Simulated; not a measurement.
H2O on the (0001) surface of quartz-type GeO2 (a metastable polymorph) (every outer O closed by H; a constructed slab, bottom: O), one in a cell of 22 Å², energies for each. Energies are against H2O(g), without zero-point or thermal terms; each row is named by its start (#2, #3: further inequivalent places of a kind).

Host crystal: quartz-type GeO2, with a band gap (PBE, scalar-relativistic without spin-orbit coupling).

The numbers are results of PBE with D3(BJ) dispersion (plane waves to 420 eV, PAW), not measurements.

Slab: 21 atoms, 8.0 Å thick at the start with caps and adatoms under the adsorbate (thin: gaps and levels are the slab's own); k 5x5x1, smearing 0.01 eV, dipole-corrected; 9 atoms held, the rest relaxed; each run with such symmetry as its start has; no spin, no spin-orbit, no U.

A negative adsorption energy means that the adsorbate is more stable on the surface than in its reference. Starts that drift may end in the same place. Heights count from the host atoms within 0.3 Å of the top one.

| starting site | E_ads (eV) | height (Å) | nearest host atom (Å) | bonded to | change of the vacuum step (eV) | lateral drift (Å) |
|---|---|---|---|---|---|---|
| top O | -0.48 | 1.48 | H 1.61 | none within bonding distance | -0.59 | 1.5 |
| top H | -0.48 | 1.22 | H 1.62 | none within bonding distance | -1.09 | 0.6 |
| top H #2 | -0.32 | 1.68 | H 1.88 | none within bonding distance | -1.30 | 1.0 |
